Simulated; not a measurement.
An input for TiS2 alone, frozen as in the stack (TiS2 octahedral (1T)):

Input:
```yaml
crystal:
  lattice:
    - [3.312845035, 0.0, 0.0]
    - [-1.656422518, 2.869007959, 0.0]
    - [0.0, 0.0, 27.1]
  atoms:
    - { symbol: S, position: [0.0, 0.0, 0.554843481] }
    - { symbol: Ti, position: [0.333333333, 0.666666667, 0.608103335] }
    - { symbol: S, position: [0.666666667, 0.333333333, 0.66194363] }
  symmetry: { detect: true }
basis:
  ecutwfc: 420
  ecutrho_ratio: 4
  xc_grid: 2
kpoints:
  mp_grid: { grid: [15, 15, 1] }
hamiltonian:
  xc: pbe
  dispersion: d3bj
  pseudopotentials: { kind: paw }
scf:
  n_extra_bands: 13
  occupations: { method: fermi_dirac, width: 0.05 }
output:
  forces: true
  eigenvalues: true
efield:
  axis: 3
  dipole_correction: true
```

These are PBE+D3(BJ) (plane waves to 420 eV, PAW) values and carry that method's errors. Scalar-relativistic, without spin–orbit coupling; the runs are not spin-polarised. Its k-point mesh 15×15×1, Fermi–Dirac width 0.05 eV. A dipole correction is on.

**Question.** What does the end of the output print (band table and long remarks left out, numbers rounded to eight decimals)?

**Answer.** 
```
SCF converged after 7 iterations
an eigenvalue changed by more than its tolerance at an iteration that met the thresholds in force, so the SCF went on 1 time …
Free energy (F): -4308.496976 eV
Harris-Foulkes:  -4308.496976 eV  (|F-HF|=1.42e-8)
Internal energy: -4308.491988 eV  (E = F + TS)
E sigma→0 (E₀):  -4308.494482 eV
Entropy (-TS):   -0.004988 eV (-1.663 meV/atom)
Fermi energy:    -2.741152 eV
Dipole field:    D = -0.001565 V/Å  (p = -0.002227 e·Å, saw-weighted, corrected)
Work function:   Φ+ = 5.7633 eV   Φ− = 5.7209 eV
Levels:          The Fermi level and band energies are counted from a zero that moves with the ramp; work functions are not
--- Per-component energies (eV) ---
  E_band       = -466.447473
  E_kinetic    = 487.287260
  E_local      = -19219.638981  (includes V_loc(G=0)·N_el)
  E_nonlocal   = 62.876815
  E_hartree    = 9340.219385
  E_xc         = -293.038194
  E_vxc        = -298.562781  (∫ρ·V_xc dr)
  E_paw        = -2247.036694  (= ΣΔE_a)
  E_vpaw       = -178.848581  (= ΣTr[D̂ρ^β])
  E_aug_tail   = 0.000133  (compensation charges beyond the density's cutoff)
  E_efield     = 0.000002  (sawtooth field / dipole correction)
  E_vefield    = -0.000144  (∫n·V_field dr)
  E_ewald      = 7561.697440
  E_disp       = -0.859153  (pairwise vdW)
  E_smearing   = -0.004988  (= −TS)
  E_closure    = 0.000000  (closes the sum)
  Σ components = -4308.496976   (vs F -4308.496976, Δ=0.00e0)
--- Forces (eV/Å), atoms counted from 1 ---
  atom   1  S     0.00000000    0.00000000    -0.11255007
  atom   2  Ti    0.00000000    0.00000000     0.12651223
  atom   3  S      0.00000000     0.00000000    -0.01393386
  max |Σ_I F_I| component: 2.83e-5 eV/Å
```

Cost: roughly 30 core-seconds.
